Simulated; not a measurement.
System: C11b WSi2. Method: rVV10 (plane waves, PAW).

Settings: plane-wave cutoff 520 eV, 24×24×24 k mesh, Fermi–Dirac smearing 0.05 eV, no spin polarisation, scalar-relativistic PAW data made under PBE.

Computed at the level's own relaxed cell.

Task: What does this level give for the bulk modulus B0, pressure derivative B′ of the bulk modulus and equilibrium volume per atom?

Result: 
* **bulk modulus B0**: 209 GPa
* **pressure derivative B′ of the bulk modulus**: 4.6
* **equilibrium volume per atom**: 13.82 Å³/atom

The run finds no gap.

Note: the bulk modulus comes from volumes at which shape and atoms were relaxed.

Spin–orbit coupling is not included.

Computed values are for the static lattice.
